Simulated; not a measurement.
Base system: SrZrO3 (space group P4mm, No. 99; a = 4.111 Å, c = 4.192 Å; a cell from a computed database, its experimental status unchecked).

One thing is altered: a hydrostatic pressure of 0.7 GPa.

Levels (PAW): PBEsol (420 eV, no SOC); PBEsol+SOC (420 eV, spin-orbit coupling included).

The geometry is relaxed with PBEsol.

| Property | Result |
|---|---|
| PBEsol electron mass | 2.7 mₑ along c, 0.41 mₑ across (at Γ) |
| PBEsol gap character | indirect, R → Γ |
| PBEsol smallest direct gap | 3.65 eV |

How does going to PBEsol+SOC change the electron mass, gap character and smallest direct gap, and what is the hole mass at that level?

The hole mass amounts to 0.92 mₑ along c, 2.1 mₑ across (at A); the electron mass remains 2.7 mₑ along c, 0.41 mₑ across (at Γ); the gap character changes from indirect, R → Γ to indirect, A → Γ; the smallest direct gap shrinks by 0.011 eV (3.65 eV → 3.63 eV).

Single points use the geometry relaxed with PBEsol. Differences between runs with and without spin-orbit coupling are approximate. Load acts through the strain it causes; cell and atoms are relaxed under it. Masses are band curvatures over ±0.01 Å⁻¹ around the edge. No phonon test of stability was made.
